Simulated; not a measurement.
A periodic model of amorphous Si24O48Cu2: The frame is taken from the quench, at a set temperature of 300 K (mean kinetic temperature of the stretch 322 K), run with the CHGNet potential and a short-range wall. O atoms were pushed apart under 1.9 Å during the dynamics, to hinder bonds among them. The volume is set by the preparation, not predicted. It is a model cell: composition and starting density were chosen by hand, and all elements were melted together. The stretch lasted under a few ps.

```xyz
74
Lattice="10.3559 0.0000 0.0000 0.0000 10.3559 0.0000 0.0000 0.0000 10.3559" Properties=species:S:1:pos:R:3 pbc="T T T"
Si     4.3603     7.9115     9.0612
Si     2.9601     7.6474     3.4237
Si     2.0457     9.6581     8.4050
Si     4.1436     5.1599     2.2989
Si     8.8687     3.7856     8.6536
Si     9.0367     1.6074     5.8146
Si     9.7107     9.4797     7.0256
Si     6.1449     1.0848     5.7873
Si     1.0860     4.7089     7.4879
Si     7.2382     4.3250     2.6769
Si     3.3644     5.2921     9.7084
Si     5.2064     5.5796     7.3710
Si     3.4597     1.4842     9.7283
Si     8.3964     7.9554     4.7348
Si     0.0732     8.7729     2.9208
Si     9.1405     6.5928     7.3822
Si     7.0153     3.7984     5.7289
Si     1.1361     2.1056     0.9979
Si     9.2517     3.9251     1.4720
Si     2.9633     5.2755     5.1165
Si     0.5566    10.0585     0.6632
Si     5.6082     9.9877     0.5529
Si     6.3340     1.7334     8.8938
Si     5.5737     9.2707     3.6933
O      9.2188     4.0053    10.2138
O      8.5667     6.6961     5.8167
O      8.4127     3.0839     6.2134
O      3.9694     6.7637     2.4238
O     10.3144     1.7335     4.8816
O      5.7675     4.7845     2.1943
O      4.0538     0.3308     0.4278
O      2.6002     0.8550     8.5205
O      9.2014     9.1161     5.5484
O      2.4781     2.5271     0.2346
O      5.3103     0.2286     4.7318
O      1.6102     8.2310     2.6740
O      0.9694     9.3393     7.3003
O      3.5073     4.6923     0.8261
O      7.2339     4.4956     4.2981
O      9.3855     7.6606     3.4679
O      4.7766     2.2372     9.1392
O      9.8209     9.0940     1.3616
O      4.0041     8.7264     4.0077
O      6.6669     0.6337    10.1626
O      8.4701     5.3906     8.2062
O      4.6416     4.9541     8.7748
O      0.4016     3.3615     1.7947
O      7.6643     0.8784     5.2657
O      1.4851     9.2004     9.9520
O      9.3530     0.6903     7.2483
O     10.3462     1.2123     0.1215
O      1.8113     4.4802     6.0226
O     10.3320     3.4922     7.8827
O      8.0208     2.9274     2.1498
O      3.3039     6.9230     9.7977
O      6.5266     4.8863     6.8862
O      4.2032     5.6396     6.1036
O      8.4963     5.2361     2.0786
O      5.8127     2.6821     5.6975
O      7.5792     2.7732     8.7287
O      9.0637     8.2434     8.0317
O      3.3885     8.8656     8.1588
O      1.4812     0.6908     1.8767
O      5.3333     7.1374     7.9169
O      6.9108     8.3811     4.2116
O      5.5023     8.5581    10.0534
O      2.2556     6.6916     4.5651
O      2.1134     4.8629     8.7526
O      6.0759     0.8454     7.4333
O      0.3578     6.2553     7.2911
O      5.9857     9.6340     2.1307
O      3.6205     4.4716     3.7455
Cu     7.1584     8.0970     8.0410
Cu     0.6814     0.5718     3.7012
```

Method: PBE, scalar-relativistic without spin-orbit coupling (plane waves to 420 eV, PAW). Sampling: the zone centre alone; Fermi-Dirac width 0.02 eV; no spin polarisation.

Q: What static pressure (without the ions' kinetic part) does the frame have on this sampling and cutoff?

A: -0.76 GPa

Q: Give the forces on the atoms.

A: 
| atom | Fx | Fy | Fz |
|---|---|---|---|
| Si1 | -0.45 | 0.07 | -0.54 |
| Si2 | -1.37 | -0.35 | -0.93 |
| Si3 | -0.36 | 0.96 | 2.55 |
| Si4 | 1.03 | -0.84 | 0.26 |
| Si5 | 0.52 | 1.52 | -0.03 |
| Si6 | 0.99 | -0.81 | -0.08 |
| Si7 | 0.45 | 0.49 | 0.27 |
| Si8 | 1.01 | 0.60 | 0.89 |
| Si9 | -0.82 | 0.84 | -0.03 |
| Si10 | 0.39 | -0.11 | 0.77 |
| Si11 | -0.61 | 0.31 | -1.22 |
| Si12 | -1.58 | -0.02 | 0.65 |
| Si13 | 0.66 | -0.04 | 1.24 |
| Si14 | 1.08 | -0.66 | -0.07 |
| Si15 | 0.16 | 2.00 | 0.89 |
| Si16 | 0.18 | 0.57 | -1.18 |
| Si17 | -0.39 | -0.12 | 0.33 |
| Si18 | -1.78 | -1.03 | 0.77 |
| Si19 | -0.80 | -1.60 | -0.76 |
| Si20 | -0.73 | -0.07 | -0.65 |
| Si21 | 0.33 | 1.26 | 0.06 |
| Si22 | -1.53 | 0.51 | 0.47 |
| Si23 | -0.41 | -2.09 | -0.99 |
| Si24 | -0.19 | 0.72 | 1.38 |
| O25 | 0.28 | -0.04 | 0.36 |
| O26 | -0.81 | 0.08 | 0.25 |
| O27 | -0.45 | 1.21 | 0.37 |
| O28 | -0.62 | 0.27 | 0.18 |
| O29 | -0.95 | 0.68 | 1.20 |
| O30 | -0.79 | -0.13 | -0.52 |
| O31 | 1.13 | -0.27 | -0.18 |
| O32 | -0.81 | -0.09 | -0.39 |
| O33 | 0.01 | 0.22 | 0.19 |
| O34 | 0.85 | -0.52 | -1.05 |
| O35 | -0.07 | -1.07 | -0.86 |
| O36 | 1.85 | -1.10 | -0.45 |
| O37 | -0.86 | -0.13 | -1.02 |
| O38 | 0.25 | 0.16 | 1.82 |
| O39 | -0.21 | 0.03 | -0.02 |
| O40 | -1.03 | -0.98 | 0.49 |
| O41 | 0.75 | 0.70 | 0.24 |
| O42 | 0.56 | -0.01 | -0.40 |
| O43 | 1.53 | 0.20 | -0.57 |
| O44 | -0.16 | 0.67 | -0.90 |
| O45 | -0.02 | -0.93 | 0.91 |
| O46 | 0.84 | -0.81 | -0.58 |
| O47 | 0.59 | -0.25 | -0.08 |
| O48 | 0.41 | -0.07 | -0.40 |
| O49 | -0.46 | 1.22 | -0.73 |
| O50 | -0.37 | 0.31 | -0.25 |
| O51 | 0.54 | -0.28 | -0.53 |
| O52 | 0.76 | -0.07 | -0.09 |
| O53 | 0.32 | 1.15 | 0.09 |
| O54 | -0.30 | 0.57 | -0.27 |
| O55 | 0.66 | 0.17 | 0.28 |
| O56 | 0.80 | -0.88 | -1.23 |
| O57 | -0.28 | -0.08 | -0.01 |
| O58 | 0.30 | 1.18 | 0.12 |
| O59 | -0.25 | 0.66 | -0.51 |
| O60 | -0.76 | -0.25 | 0.02 |
| O61 | -0.01 | -0.55 | -0.24 |
| O62 | 2.11 | -1.18 | -0.15 |
| O63 | 0.27 | -0.07 | -1.17 |
| O64 | 0.99 | 1.41 | 0.10 |
| O65 | -1.33 | 0.12 | 0.20 |
| O66 | -0.27 | 0.36 | -0.09 |
| O67 | 1.25 | -1.13 | 0.46 |
| O68 | -0.54 | -0.47 | 0.10 |
| O69 | 0.46 | -0.08 | 0.96 |
| O70 | 1.16 | -1.59 | 0.43 |
| O71 | -0.81 | 0.22 | -0.35 |
| O72 | -0.89 | 0.77 | 0.12 |
| Cu73 | -0.81 | -0.12 | 0.16 |
| Cu74 | -0.65 | -1.27 | -0.06 |
(forces in eV/Å)
